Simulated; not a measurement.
**S on the 1x1 (111) surface of rock-salt TiN (cut with top plane Ti), one in a 2x2 cell, started at the site 'hollow Ti-Ti-Ti over Ti at depth 2.3 Å'**

Host crystal: rock-salt TiN, a metal or without a clear band gap (PBE).

Computed with PBE (plane waves to 420 eV, PAW).

Slab: 29 atoms, 7.2 Å thick at the start under the adsorbate (thin: gaps and levels are the slab's own); k 5x5x1, smearing 0.1 eV, dipole-corrected; 12 atoms held, the rest relaxed; start symmetry kept, larger cells not searched; no spin, no spin-orbit, no U, no dispersion correction. At the end it is bonded to 3 Ti. In PBE it is, or lies within 0.03 eV of, the lowest of the starts that converged.

| Quantity | Value |
|---|---|
| adsorption energy against ⅛ S8(g) | -84.6 kcal/mol |
| work function of the top face | 4.91 eV |
| change of the work function | 0.27 eV |
| change of the step from the bottom to the top vacuum level, against the clean slab | 0.28 eV |
| energy released by relaxation from the start (mostly S moving 0.36 Å from its trial position, so not a property of the surface) | 0.70 eV |
| height of the binding atom over the mean of the host atoms within 0.3 Å of the top one | 1.727 Å |
| nearest host atoms of the binding atom | Ti at 2.44 Å, Ti at 2.44 Å, Ti at 2.44 Å |
| largest move of a host atom | 0.02 Å |
| cost | very roughly 7 core-minutes |

A negative adsorption energy means that the adsorbate is more stable on the surface than in its reference.
